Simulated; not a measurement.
Convergence study of the plane-wave cutoff for CdF2 (I4mm, 3 atoms in the cell)

```xyz
3
Lattice="0.0000 2.6869 2.6869 2.6869 0.0000 2.6869 2.6869 2.6869 0.0000" Properties=species:S:1:pos:R:3 pbc="T T T"
Cd     0.0000     0.0000     0.0500
F      1.3435     1.3435     1.3435
F      4.0304     4.0304     4.0304
```

Method: PBEsol, PAW files made with PBE (plane waves).

Base settings: basis.ecutwfc = 420 eV; kpoints.mp_grid.grid = 8 8 8; hamiltonian.xc = pbesol; hamiltonian.pseudopotentials = {kind: paw} (the program's default PAW files); scf.occupations.method = fermi_dirac; scf.occupations.width = 0.02 eV.

The second cell is the first with its lattice scaled by 0.98.

The mesh stays at the base's, so the ladder's end is converged at best in this setting alone.

The first pressure column holds the program's estimate of the finite-basis (Pulay) stress, which hides part of the cutoff error; the other is without it.

Only quantities that move along the ladder and can be compared are tabulated.

The count of work is k-points × plane waves × bands × iterations; it is no time. 

The starting cell has typed, rounded lattice constants, without a prior relaxation at this level. Its lattice was rescaled by up to half a per cent. One atom was moved a little off its site on purpose.

| basis.ecutwfc | free energy less the last step's (meV/atom) | energy of the compressed cell less the first (meV/atom) | pressure (GPa) | pressure without the Pulay estimate (GPa) | largest difference of a force vector from the last step's (eV/Å) | count of work / last |
|---|---|---|---|---|---|---|
| 170 eV | 19666.09 | 27.97 | 14.12 | -846.07 | 1.057 | 0.083 |
| 190 eV | 10613.85 | 35.89 | -3.87 | -518.44 | 0.456 | 0.12 |
| 210 eV | 5649.24 | 67.61 | -4.36 | -309.65 | 0.027 | 0.12 |
| 230 eV | 3041.31 | -2.94 | -4.23 | -184.87 | 0.026 | 0.14 |
| 250 eV | 1643.48 | -18.33 | -3.81 | -109.83 | 0.050 | 0.11 |
| 295 eV | 373.34 | 19.68 | 0.24 | -30.65 | 0.039 | 0.17 |
| 335 eV | 91.44 | 21.62 | 0.53 | -8.61 | 0.001 | 0.20 |
| 380 eV | 17.16 | 20.90 | 0.72 | -1.34 | 0.002 | 0.24 |
| 420 eV | 4.13 | 21.12 | 0.76 | 0.34 | 0.001 | 0.27 |
| 460 eV | 1.98 | 21.17 | 0.76 | 0.70 | 0.001 | 0.33 |
| 505 eV | 1.64 | 21.15 | 0.76 | 0.73 | 0.000 | 0.35 |
| 565 eV | 1.22 | 21.11 | 0.75 | 0.72 | 0.000 | 0.45 |
| 630 eV | 0.93 | 21.09 | 0.74 | 0.73 | 0.000 | 0.51 |
| 735 eV | 0.70 | 21.06 | 0.74 | 0.72 | 0.000 | 0.66 |
| 840 eV | 0.30 | 21.05 | 0.74 | 0.71 | 0.000 | 0.77 |
| 1010 eV | 0.00 | 21.05 | 0.74 | 0.73 | 0.000 | 1.0 |

Coarsest basis.ecutwfc that holds the forces within 0.02 eV/Å of the last step, with all finer ones: 335 eV, at 0.20 of the last step's count of work; the step before is off by 0.039 eV/Å.

Coarsest basis.ecutwfc that holds the free energy within 5 meV/atom of the last step, with all finer ones: 420 eV, at 0.27 of the last step's count of work; the step before is off by 17 meV/atom.

Coarsest basis.ecutwfc that holds the pressure within 0.05 GPa of the last step, with all finer ones: 380 eV, at 0.24 of the last step's count of work; the step before is off by 0.21 GPa.

The energy difference between the two cells stays within 1 meV/atom of the last step's from 335 eV on, the total only from 630 eV on: much of the error is common to both cells and cancels.

At the lowest cutoff the pressure without the Pulay estimate lies 847 GPa under the last step's, the usual sign of Pulay stress in an incomplete plane-wave basis.

Left out of this page: 1 run of the series unsound by tests on forces, stress, charge or solver warnings.

Keys are those of the program.
